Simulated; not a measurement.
**ZnSe/HgS zinc blende (001) superlattice Hg6Zn6S5Se7 on ZnSe, with like interfaces (HgS held in this type, which need not be the stable form)**

A (001) superlattice of 6 double layers of ZnSe and 6 of HgS (both in the zinc blende type), in-plane lattice that of ZnSe; the last plane of HgS is replaced by that of ZnSe, so both interfaces are alike; the cell holds Zn6Se7Hg6S5 (HgS held in this type, which need not be the stable form).

All values below come from PBE (plane waves to 420 eV, PAW). Spin–orbit coupling is left out; with elements this heavy it can move edges by tenths of an eV. Its k-point mesh 8×8×1, Fermi–Dirac width 0.01 eV.

The period is 36.58 Å. The in-plane lattice vector comes out as 4.054 Å, the strain of bulk HgS held on this lattice, in plane and along the normal comes out as -4.32 %, then +6.12 % and the PBE gap of the superlattice over the mesh and listed points off it comes out as under 0.05 eV, a closing that PBE's small gaps can cause.

```xyz
24
Lattice="4.0540 0.0000 0.0000 0.0000 4.0540 0.0000 0.0000 0.0000 36.5807" Properties=species:S:1:pos:R:3 pbc="T T T"
Zn     0.0000     0.0000     1.6514
Se     2.0270     0.0000     3.0884
Zn     2.0270     2.0270     4.5220
Se     0.0000     2.0270     5.9555
Zn     0.0000     0.0000     7.3886
Se     2.0270     0.0000     8.8219
Zn     2.0270     2.0270    10.2551
Se     0.0000     2.0270    11.6882
Zn     0.0000     0.0000    13.1217
Se     2.0270     0.0000    14.5553
Zn     2.0270     2.0270    15.9923
Se     0.0000     2.0270    17.4089
Hg     0.0000     0.0000    19.1606
S      2.0270     0.0000    20.7494
Hg     2.0270     2.0270    22.3428
S      0.0000     2.0270    23.9315
Hg     0.0000     0.0000    25.5225
S      2.0270     0.0000    27.1122
Hg     2.0270     2.0270    28.7020
S      0.0000     2.0270    30.2929
Hg     0.0000     0.0000    31.8816
S      2.0270     0.0000    33.4751
Hg     2.0270     2.0270    35.0638
Se     0.0000     2.0270     0.2348
```
